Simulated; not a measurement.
Consider a 16-atom cell of Sn(Se,S) started in the rock salt structure, site fractions Se 0.125, S 0.875, short-range order -0.14 among the nearest mixed sites of the first mixed sublattice (0 is random, a negative value favours unlike neighbours), space group Fm-3m at the end, an ordered arrangement that its symmetry holds. Its start:

```xyz
16
Lattice="0.0000 5.8789 5.8789 5.8789 0.0000 5.8789 5.8789 5.8789 0.0000" Properties=species:S:1:pos:R:3 pbc="T T T"
Sn     0.0000     0.0000    -0.0330
Sn     2.9394     2.9394     0.0000
Sn     2.9724     0.0000     2.9394
Sn     5.8789     2.9064     2.9394
Sn     0.0000     2.9724     2.9394
Sn     2.9064     5.8789     2.9394
Sn     2.9394     2.9394     5.8789
Sn     5.8789     5.8789     5.9119
S      2.9394     2.9394     2.9394
Se     5.8789     5.8789     2.9394
S      5.8789     2.9394     5.8789
S      8.8183     5.8789     5.8789
S      2.9394     5.8789     5.8789
S      5.8789     8.8183     5.8789
S      5.8789     5.8789     8.8183
S      8.8183     8.8183     8.8183
```

These are PBE (plane waves to 420 eV, PAW) values and carry that method's errors. Spin–orbit coupling is left out. Its k-point mesh 4×4×4, Fermi–Dirac width 0.01 eV.

**Question.** Predict the alloy's volume, bond lengths and the gap over the sampled k-points.

**Answer.** The volume per atom is 25.31 Å³. The S–Sn bonds (within 1.22 times the sum of covalent radii) is 2.931 Å on average, from 2.897 to 2.936 (42) and the Se–Sn bonds (within 1.22 times the sum of covalent radii) is 2.975 Å on average, from 2.975 to 2.975 (6). The PBE gap over the mesh and a few points off it is 0.23 eV. This is only an upper bound: the band edges swap their Sn and S character between Γ and the points off the mesh, so the bands can come much closer, or touch, in between.
